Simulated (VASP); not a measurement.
**PbSe: stress against strain**

PbSe (rock salt, Fm-3m, 27.584 Å³/atom and stress up to 0.08 GPa in the relaxed cell, cube axes along x, y and z) under an equal strain ε along x and y, with z held. LDA in VASP (plane waves, PAW), 480 eV, 10×10×10 Γ-centred mesh, Gaussian smearing 0.05 eV; ions are relaxed, or left where forces stay under 0.02 eV/Å, within the symmetry of each cell. Stress is positive for a compressed cell.

Here s stands for strain and y for stress xx.

```csv
strain (%),stress xx (GPa)
-3.00,?
-1.50,2.75
-1.00,1.80
-0.50,0.91
0.00,0.08
0.50,-0.70
1.00,-1.43
1.50,-2.12
```

The 7 complete rows are fitted with a straight line, y against s. Means: s 0, y 0.184. About the means, the sum of products is -11.340 and the sum of squares of s is 7.0000; the slope is their ratio. Least squares gives y = 0.184 - 1.6200·s. Residuals (row less fit): 0.136, -0.004, -0.084, -0.104, -0.074, 0.006, 0.126; standard error 0.107 (degrees of freedom: 5). The slope gives the elastic constants C11 + C12 = 162 ± 4 GPa (± standard error of the fit, which holds the terms cut off).

Task: Predict the withheld y at s = -3.00 from the fit, and compare with the calculation.

Result: y = 0.184 - 1.6200 × (-3.0) = 5.044 GPa. The calculation gives 6.04 GPa, 0.996 GPa above the prediction (12.2 % of the range of y in the table). The row lies outside the fitted rows, so this is an extrapolation. From the scatter of the fitted rows alone, a prediction at this place has a standard error of 0.168 GPa, so the miss is 5.9 times that.

A polynomial of degree 2 through the 12 other runs of the series gives 5.94 there, so most of the miss is curvature that the fit leaves out. This level leaves no gap over 0.05 eV at strain -1.00, -0.50, 0.00 %. Spin-orbit coupling is left out, which can shift these values for the heavy elements here. Rows are the converged runs of the series near zero and its far end, less any whose ions stayed unrelaxed beside relaxed ones; series whose fitted rows scatter by over a few per cent of the range, as at a crossing or softening among them, aren't shown in this form. Most that stay on the fit to the last digits aren't either.
